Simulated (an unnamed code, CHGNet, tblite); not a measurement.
## Ladder of methods for the cohesive energy of rutile ZnF₂

Reference value: 3.66 ± 0.03 eV/atom (worked out here from tabulated enthalpies at 298 K, copied from a table, unchecked, brought to a static lattice with a Debye model, atoms in their spin–orbit ground levels; inputs from the CRC Handbook).

```json
[
 {"level (code)": "GFN2-xTB (tblite)", "value (eV/atom)": "3.75", "cell (Å³/atom)": "10.27"},
 {"level (code)": "CHGNet 0.3.0", "value (eV/atom)": "3.41", "cell (Å³/atom)": "12.24"},
 {"level (code)": "PBE (unnamed code)", "value (eV/atom)": "___", "cell (Å³/atom)": "12.20"},
 {"level (code)": "r²SCAN (unnamed code)", "value (eV/atom)": "3.67", "cell (Å³/atom)": "11.53"},
 {"level (code)": "HSE06 (unnamed code)", "value (eV/atom)": "3.41", "cell (Å³/atom)": "11.76"}
]
```

Problem. Complete the blanks.

Solution. 
- PBE (unnamed code), value (eV/atom): 3.44

Errors against the reference: GFN2-xTB +0.09 eV/atom, CHGNet 0.3.0 -0.25 eV/atom, PBE -0.22 eV/atom, r²SCAN +0.01 eV/atom, HSE06 -0.25 eV/atom.

Leaving aside GFN2-xTB (doubt noted below), CHGNet 0.3.0 (doubt noted below): Any of these levels can be the nearest once the reference is moved by up to 0.20 eV/atom (a margin picked here for doubts on the reference and the settings) and values within 0.03 eV/atom count as equal. Within 0.5 eV/atom: PBE, r²SCAN, HSE06.

GFN2-xTB: the free atoms are run in the same model without spin. GFN2-xTB: the method was fitted mainly to molecules. GFN2-xTB: the run uses a supercell at the zone centre in place of a k mesh. CHGNet 0.3.0: free atoms can lie outside what these potentials were trained on. CHGNet 0.3.0: the energies of CHGNet 0.3.0 can hold anion corrections fitted to measured formation enthalpies. Each level is taken at its own relaxed cell. Cutoffs and k meshes differ between the levels. The unnamed code's density-functional and Hartree–Fock values are scalar-relativistic unless marked +SOC, with PAW data made under PBE.

Machine-learned potentials (CHGNet 0.3.0) are trained on DFT data: a solid inside that data is no test of them.

Differences are worked out from the printed values.
